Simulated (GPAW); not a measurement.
Worked example: self-consistent single point of Mg2Cu (Ibam, 6 atoms in the cell) in GPAW.

Computed with PBEsol, GPAW PAW datasets PBEsol (made by gpaw-setup) (plane waves; GPAW).

The change in words: lattice scaled by 0.98. Reference geometry:
```
Mg2Cu
1.0
   -3.19527     3.20147     2.59491
    3.19527    -3.20147     2.59491
    3.19527     3.20147    -2.59491
Mg Cu
4 2
Cartesian
  2.12236   1.07537   2.59492
  1.07291   2.12610   0.00000
 -1.07291   2.12610   2.59491
  4.26818   1.07537   0.00000
  0.00000   0.00000   3.89237
  0.00000   0.00000   1.29746
```

Reference input (self-consistent single point, DFT PBEsol, plane waves, GPAW PAW datasets PBEsol (made by gpaw-setup)): mode = pw; ecut = 850 eV; xc = PBEsol; kpts = 5 5 5; mesh shift (steps) = 0 0 0; occupations.name = fermi-dirac; occupations.width = 0.1 eV; nbands = -12; convergence.forces = 0.001 eV/Å; symmetry.symmorphic = false; symmetry.tolerance = 0.0005; maxiter = 150. This run's input differs from it in these lines:

```diff
@@ -5,5 +5,5 @@
 atoms = Atoms(['Mg', 'Mg', 'Mg', 'Mg', 'Cu', 'Cu'],
-              cell=[[-3.195270, 3.201470, 2.594915],
-                    [3.195270, -3.201470, 2.594915],
-                    [3.195270, 3.201470, -2.594915]],
+              cell=[[-3.131365, 3.137441, 2.543017],
+                    [3.131365, -3.137441, 2.543017],
+                    [3.131365, 3.137441, -2.543017]],
               scaled_positions=[[0.667950, 0.832110, 0.500060],
```

Output (repeated stretches shortened):

```
     iter     time        total  log10-change:
                         energy   eigst   dens  force
iter:   1 --:--:--   -19.803205
iter:   2 --:--:--   -17.881843   -0.67  -1.30
iter:   3 --:--:--   -16.694670   -0.94  -1.40
iter:   4 --:--:--   -16.954638   -1.56  -1.62
iter:   5 --:--:--   -16.543195   -1.78  -1.84
iter:   6 --:--:--   -16.599054   -2.96  -1.94
iter:   7 --:--:--   -16.664968   -1.57  -1.88
iter:   8 --:--:--   -16.467074   -1.70  -2.04
iter:   9 --:--:--   -16.456299   -2.73  -2.59
iter:  10 --:--:--   -16.459521c  -4.19  -2.78
iter:  11 --:--:--   -16.449988c  -2.88  -2.72
iter:  12 --:--:--   -16.446495c  -4.25  -3.05
iter:  13 --:--:--   -16.446271c  -4.86  -3.53
iter:  14 --:--:--   -16.446301c  -5.89  -3.88
iter:  15 --:--:--   -16.446252c  -5.51  -3.78
iter:  16 --:--:--   -16.446248c  -7.10  -4.45c
iter:  17 --:--:--   -16.446248c  -8.31c -4.83c
iter:  18 --:--:--   -16.446248c  -8.58c -4.84c -3.09c
Converged after 18 iterations.

Dipole moment: (-0.000000, -0.000000, 0.000000) |e|*Ang

Energy contributions relative to reference atoms: (reference = -111719.702306)

Kinetic:        -30.166772
Potential:      +31.558598
External:        +0.000000
XC:             -17.827783
Entropy (-ST):   -0.059863
Local:           +0.019641
SIC:             +0.000000
--------------------------
Free energy:    -16.476179
Extrapolated:   -16.446248

Showing only first 2 kpts
 Kpt  Band  Eigenvalues  Occupancy
  0    29      5.18945    1.71882
  0    30      5.33235    1.18841
  0    31      6.09899    0.00137
  0    32      6.11326    0.00119

  1    29      4.48710    1.99971
  1    30      4.86620    1.98717
  1    31      6.76278    0.00000
  1    32      6.84254    0.00000

Fermi level: 5.37049

No gap
   [... lines left out ...]
  0 Mg    0.02924   -0.02290    0.00000
  1 Mg   -0.02924    0.02290    0.00000
  2 Mg    0.02924    0.02290    0.00000
  3 Mg   -0.02924   -0.02290    0.00000
  4 Cu    0.00000    0.00000   -0.00000
  5 Cu    0.00000    0.00000    0.00000

Stress tensor:
    -0.026601     0.000000     0.000000
     0.000000    -0.026775    -0.000000
     0.000000    -0.000000    -0.024331
Stress (GPa, Voigt): [-4.2619 -4.2898 -3.8982 -0.      0.      0.    ]
```

The run converged in 18 iterations. GPAW prints stress with tension positive. Against the reference run the free energy goes up by 13.6 meV/atom, the pressure goes from -0.06 to 4.15 GPa and the largest force goes from 0.043 to 0.037 eV/Å. The full log also holds: “site-packages/gpaw/utilities/gpts.py:44: UserWarning: Initial realspace grid (36,36,35) inconsistent with symmetries.”. The full log also holds: “site-packages/gpaw/utilities/gpts.py:71: UserWarning: Using symmetrized grid: (36,36,36).”.

The starting cell comes from a database of computed structures (which also holds hypothetical and non-ambient phases and stackings), without a prior relaxation at this level. For this run, on top of that: lattice scaled by 0.98. Spin polarisation is off. With a pressure of about 4 GPa the cell is away from its equilibrium volume at this level.

Cost on one core of a shared machine: roughly 2 min.
